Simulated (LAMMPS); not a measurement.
Symmetric tilt boundaries about [001] in NiAl (CsCl type) at 0 K, each the lowest of many starting structures.

Model: classical force field (static), pair style meam, file MoCoNiVFeAlCr_2nn.meam; code LAMMPS.

```tsv
rotation (°)	energy	Σ	excess volume	plane
22.6	1.03 J/m²	13	0.24 Å	(510)
28.1	1.10 J/m²	17	0.26 Å	(410)
53.1	1.12 J/m²	5	0.37 Å	(210)
67.4	1.12 J/m²	13	0.28 Å	(320)
73.7	1.02 J/m²	25	0.25 Å	(430)
```

Caution (row 53.1): the lowest energy was reached by under three starts, so a lower structure may have been missed.
